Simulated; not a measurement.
Effect of biaxial strain +2.08 %, plane normal [111], relaxed out of plane on ZnS

Base system: ZnS in the zinc blende structure (space group F-43m, No. 216; a = 5.357 Å). Axes: x, y, z lie along the cube axes.

The change: biaxial strain +2.08 %, plane normal [111], relaxed out of plane (Cartesian); in-plane vectors clamped, the third vector and the atoms free.

Computed with PBEsol, PAW, 420 eV (without spin-orbit coupling). Settings: 11×11×11 k-points, 0.05 eV Fermi–Dirac smearing.

Volume per atom: 19.76 Å³ (base 19.21 Å³)
Space group: R3m (No. 160) (base F-43m (No. 216))
Shortest interatomic distance: 2.325 Å (base 2.319 Å)
Energy relative to the base (free energy F): +8.0 meV/atom
Pressure (mean of the normal stresses, compression positive): -20.9 kbar (base -0.1 kbar)
Band gap: 1.84 eV (base 2.09 eV)
Gap character: direct at Γ (base direct at Γ)
Electron mass: 0.17 mₑ out of plane, 0.16 mₑ in plane (at Γ) (base 0.17 mₑ (at Γ))
Hole mass: 0.15 mₑ out of plane, 1.5 mₑ in plane (at Γ)
Valence-band top at Γ (three highest levels, from the VBM): 0.00, -0.16, -0.16 eV (base 0.00, 0.00, 0.00 eV)
Valley order (the lowest conduction-band minima on the path, energy above the VBM, named in the base's zone): Γ 1.84 eV; L along [111] 2.83 eV; X along [001] 3.08 eV; L along [1-1-1] 3.16 eV (base Γ 2.09 eV; X along ⟨100⟩ 3.17 eV; L along ⟨111⟩ 3.24 eV)
Out-of-plane strain: -1.31 %
Ratio −ε⊥/ε∥: 0.63
Mean in-plane stress (compression positive): -3.1 GPa

Effective masses come from finite differences of ±0.01 Å⁻¹. No phonon test of stability was made. k-point labels follow each cell's own Brillouin zone.
